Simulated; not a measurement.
The reference is AlP in the zinc blende structure (space group F-43m, No. 216; a = 5.479 Å). Axes: x, y, z lie along the cube axes.

Perturbation: a free-standing slab of 2 layers (4 atoms, 2 a layer) is cut normal to [110], with 15 Å of vacuum and the in-plane cell held at bulk.

The values are results of plane-wave PAW DFT at the r2SCAN level (unnamed code 500 eV), without spin-orbit coupling, not measurements.

Q: Give the band edges at the high-symmetry points of the new zone, measured from its valence-band maximum.

A: 
```
point  valence edge (eV)  conduction edge (eV)
-----  -----------------  --------------------
Γ                  -0.05                  2.84
X                  -0.31                  2.66
Z                  -0.09                  3.90
U                  -0.80                  3.90
```

The gap is 2.66 eV, indirect, Z–U (30 % along) → X.

Stability against distortions was not tested. k-point labels follow each cell's own Brillouin zone.
